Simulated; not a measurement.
## Cost against accuracy: vacuum between outermost atoms (Å) for a (100) slab of SiC (cut from a parent of space group no. 186; 16 atoms in the cell)

Cell: a = 3.0735 Å, b = 5.0453 Å, c = 23.7597 Å, α = 90.00°, β = 90.00°, γ = 90.00°.

Method of the run: LDA (PW92), PAW files made with PBE (plane waves).

Base settings: basis.ecutwfc = 420 eV; kpoints.mp_grid.grid = 7 5 1; hamiltonian.xc = lda; hamiltonian.pseudopotentials = {kind: paw} (the program's default PAW files); scf.occupations.method = cold; scf.occupations.width = 0.05 eV; efield.axis = 3; efield.dipole_correction = true.

Misses are taken against the tightest run, 28.0, which need not be fully converged itself. The energy is the free energy per atom.

The count of work is k-points × plane waves × bands × iterations; it is no time, and leaves out set-up, grids and terms that scale otherwise. 

The starting cell comes from a database of computed structures (which also holds hypothetical and non-ambient phases and stackings), without a prior relaxation at this level. The slab is cut from that crystal, and its faces are unrelaxed. Its atoms were displaced at random. Spin polarisation is off, though cut faces can carry moments; the slab shows no gap. In the base run, forces exceed 1 eV/Å.

```csv
vacuum between outermost atoms (Å),energy less reference (meV/atom),largest difference in the force on any atom (eV/Å),count of work / reference
3.0,-46.75,0.561,0.39
4.0,-8.99,0.177,0.42
5.0,-1.82,0.055,0.45
6.0,-0.38,0.013,0.42
8.0,-0.02,0.001,0.51
10.0,-0.01,0.001,0.56
12.0,0.00,0.001,0.62
14.0,0.00,0.001,0.63
15.0,0.01,0.000,0.71
18.0,0.00,0.001,0.84
22.0,0.01,0.001,0.84
28.0,0.00,0.000,1.0
```

Coarsest setting among those run that, with all tighter ones, holds the energy within 1 meV/atom of the reference: 6.0, off by 0.38 meV/atom; it needs 0.42 of the reference's count of work.

Keys are those of the program.
